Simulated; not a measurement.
## P_Pd (fcc Pd host)

Computed with PBE, PAW (plane waves to 420 eV). Details: 32-site cell; 6×6×6 shifted k-points; start: the Pd site; energies good to tenths of an eV; the relaxation kept the symmetry of the starting site.

Neighbours after relaxation, in Å: of the P atom: Pd 2.74, Pd 2.74, Pd 2.74, Pd 2.74, Pd 2.74, Pd 2.74, Pd 2.74, Pd 2.74 (the shell may go on).

Formation energies E_f are those of the neutral cell. Chemical conditions: host crystal and elements as references (Δμ(Pd) = 0.00 eV, Δμ(P) = 0.00 eV; P taken from its element, since no compound that bounds it was computed at this level; only phases computed here count, gases as isolated molecules at 0 K). Reference phases: P: black phosphorus, Pd: fcc Pd.

```csv
charge,moment (μB),point group,largest move off a lattice site (Å),"E_f, host crystal and elements as references (eV)"
0,not spin-polarised,Oh,0.05,-0.78
```

Point groups are those of the whole cell at tolerances of 0.03 and 0.1 Å ("near" where only the looser one holds); none is given for unsettled states.

All states together cost roughly 8 core-minutes.
